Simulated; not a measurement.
BN, response to strain

Take BN in the zinc blende structure (space group F-43m, No. 216; a = 3.624 Å) as the base. Axes: x, y, z lie along the cube axes.

Strains are applied to the cell and any free atomic positions relax; under stress the whole cell relaxes.

Computed with PBE (PAW; 420 eV plane waves; spin-orbit coupling left out), earlier PAW set.

```tsv
change	smallest direct gap	volume per atom	band gap
base	8.79 eV	5.95 Å³	4.46 eV
isotropic strain −5.06 %	9.54 eV	5.09 Å³	4.61 eV
isotropic strain −4.00 %	9.38 eV	5.26 Å³	4.58 eV
isotropic strain −1.83 %	9.05 eV	5.63 Å³	4.52 eV
uniaxial strain ε_xx = +3.43 %	8.44 eV	6.15 Å³	4.13 eV
uniaxial strain ε_yy = +3.11 %	[?]	6.13 Å³	[?]
uniaxial strain ε_yy = +5.26 %	8.24 eV	6.26 Å³	3.96 eV
uniaxial strain ε_zz = −0.90 %	8.73 eV	5.90 Å³	4.31 eV
uniaxial stress, 3 GPa compression along x	8.75 eV	5.93 Å³	4.37 eV
uniaxial stress, 2 GPa tension along z	8.76 eV	5.96 Å³	4.43 eV
```

Problem. Some entries are withheld; estimate them.

Solution. 
- uniaxial strain ε_yy = +3.11 %, smallest direct gap: 8.48 eV
- uniaxial strain ε_yy = +3.11 %, band gap: 4.16 eV

Stability under load was not tested beyond the relaxation.
